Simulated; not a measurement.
Consider V in the bcc (W type) structure (space group Im-3m, No. 229; a = 2.9587 Å).

The other end (x = 1) is Sc in the bcc (W type) structure (space group Im-3m, No. 229; the high-temperature phase of Sc): 23.87 Å³/atom, gap zero; at ambient conditions Sc is hcp.

Level of theory: PBEsol (PAW, spin-orbit coupling left out).

Before the change:

- Volume per atom: 12.95 Å³

One thing is altered: a fraction x = 0.5 of the V sites is given to Sc, ordered in a cell of 4 atoms (starting symmetry Fd-3m) and fully relaxed.

Starting cell:

```yaml
crystal:
  lattice:
    - [-3.32677, -3.32677, 0.00000]
    - [-3.32677, 0.00000, -3.32677]
    - [0.00000, -3.32677, -3.32677]
  atoms:
    - { symbol: Sc, position: [0.00000, 0.00000, 0.00000] }
    - { symbol: V, position: [0.25000, 0.25000, 0.25000] }
    - { symbol: V, position: [0.50000, 0.50000, 0.50000] }
    - { symbol: Sc, position: [0.75000, 0.75000, 0.75000] }
```

Q: Estimate the effect on the mixing energy.

A: The mixing energy is +0.31 eV/atom (to 0.01 eV only: unlike meshes or grids) (against bcc V and bcc Sc, not hcp Sc).

Q: How does this affect the volume per atom?

A: The volume per atom goes up by 4.07 Å³ (12.95 Å³ → 17.02 Å³).

These are small ordered cells, not random alloys; other orderings at the same x differ. No phonon test of stability was made. Starting moments died away, wholly or in part, for x(Sc) = 0.5, 4 atoms, Fd-3m and the base; another magnetic solution may exist. The final runs are not spin-polarised. Sc has a high density of states at the Fermi level and may be magnetic at this level.
